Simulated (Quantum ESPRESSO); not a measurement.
Quantum ESPRESSO is run on CdS₂O₇ (P2_1/c, 40 atoms in the cell), and the run fails. The aim is a self-consistent single point with DFT, PBEsol, plane waves, GBRV 1.5 ultrasoft (PBESOL) pseudopotentials.

The input file:

```fortran
&control
    calculation = 'scf'
    prefix = 'cds2o7'
    outdir = './tmp'
    pseudo_dir = './'
    tprnfor = .true.
    tstress = .true.
/
&system
    ibrav = 0
    celldm(1) = 9.7964725109
    nat = 40
    ntyp = 3
    ecutwfc = 40
    ecutrho = 200
    occupations = 'fixed'
    nbnd = 134
/
&electrons
    conv_thr = 1.0e-11
    mixing_beta = 0.7
/
ATOMIC_SPECIES
Cd   112.4140  cd_pbesol_v1.uspp.F.UPF
S     32.0600  s_pbesol_v1.4.uspp.F.UPF
O     15.9990  o_pbesol_v1.2.uspp.F.UPF
ATOMIC_POSITIONS direct
Cd    1.1631391446    4.4955182819    5.5274794934
Cd   -0.9395081446    8.5059517181    2.7295145066
Cd   -3.4197276446   10.9962532819    6.8580115066
Cd    3.6433586446    2.0052167181    1.3989824934
S    -1.5429784323    6.7902777369    5.7138398480
S     1.7666094323    6.2111922631    2.5431541520
S    -0.7136100677    0.2895427369    6.6716511520
S     0.9372410677   12.7119272631    1.5853428480
S    -1.4808853262    2.3671776429    4.8520573842
S     1.7045163262   10.6342923571    3.4049366158
S    -0.7757031738    8.8679126429    7.5334336158
S     0.9993341738    4.1335573571    0.7235603842
O    -0.6915224485    5.7441794607    5.2094200845
O     0.9151534485    7.2572905393    3.0475739155
O    -1.5650660515   12.2449144607    7.1760709155
O     1.7886970515    0.7565555393    1.0809230845
O    -1.6844393755    7.9189353476    4.8223322058
O     1.9080703755    5.0825346524    3.4346617942
O    -0.5721491245    1.4182003476    7.5631587942
O     0.7957801245   11.5832696524    0.6938352058
O     2.3519500286   10.7587164250    4.6833669968
O    -2.1283190286    2.2427535750    3.5736270032
O    -4.6085385286    4.2579814250    7.7021240032
O     4.8321695286    8.7434885750    0.5548699968
O     0.9340237153    5.6757917285    1.2521731401
O    -0.7103927153    7.3256782715    7.0048208599
O     1.7698267847   12.1765267285    2.8763238599
O    -1.5461957848    0.8249432715    5.3806701401
O     3.0222764850    6.6783350802    2.0065321119
O    -2.7986454850    6.3231349198    6.2504618881
O    -0.3184259850    0.1776000802    2.1219648881
O     0.5420569850   12.8238699198    6.1350291119
O     2.4018216730    3.7929188431    0.6791377565
O    -2.1781906730    9.2085511569    7.5778562435
O     0.3020288271   10.2936538431    3.4493592435
O    -0.0783978270    2.7078161569    4.8076347565
O     0.2345867844    3.3715412004    1.6846744858
O    -0.0109557844    9.6299287996    6.5723195142
O     2.4692637156    9.8722762004    2.4438225142
O    -2.2456327156    3.1291937996    5.8131714858
K_POINTS automatic
3 1 2  0 0 0
CELL_PARAMETERS alat
   1.0000000000     0.0000000000     0.0000000000
   0.0000000000     2.5079657489     0.0000000000
  -0.9568618865     0.0000000000     1.5927628292
```

The program printed (abridged):

```
     This program is part of the open-source Quantum ESPRESSO suite
     for quantum simulation of materials; please cite

 %%%%%%%%%%%%%%%%%%%%%%%%%%%%%%%%%%%%%%%%%%%%%%%%%%%%%%%%%%%%%%%%%%%%%%%%%%%%%%
     Error in routine read_cards (1):
     unknown option for ATOMIC_POSITION: ATOMIC_POSITIONS DIRECT
 %%%%%%%%%%%%%%%%%%%%%%%%%%%%%%%%%%%%%%%%%%%%%%%%%%%%%%%%%%%%%%%%%%%%%%%%%%%%%%

     stopping ...
```

Problem. Read the log: what does the program object to, and what is the fix?

Solution. The fault is a value that the program does not know. The key takes a closed list of words, and names differ between codes. Here the coordinates are Cartesian and in Å, so the word must be `angstrom`. `crystal`, this program's word for fractional coordinates ("direct" elsewhere), would be accepted but would give a wrong structure. The program stopped before any SCF iteration.

An input that runs soundly differs in these lines (not the only fix; some lines may just follow from the change or write a value another way):
```diff
-ATOMIC_POSITIONS direct
+ATOMIC_POSITIONS angstrom
```

With that input, the run converged in 17 iterations: free energy E − TS -21119.9277 eV; top of the valence band (on the code's own zero) 2.62 eV; gap on the k-point mesh 4.36 eV; pressure 3.49 GPa; largest force (vector length) 1.009 eV/Å (DFT, PBEsol, plane waves, GBRV 1.5 ultrasoft (PBESOL) pseudopotentials).

On the sound input: the starting cell comes from a database of computed structures (which also holds hypothetical and non-ambient phases and stackings), without a prior relaxation at this level. With a pressure of about 3 GPa the cell is away from its equilibrium volume at this level. Forces in this geometry exceed 1 eV/Å.
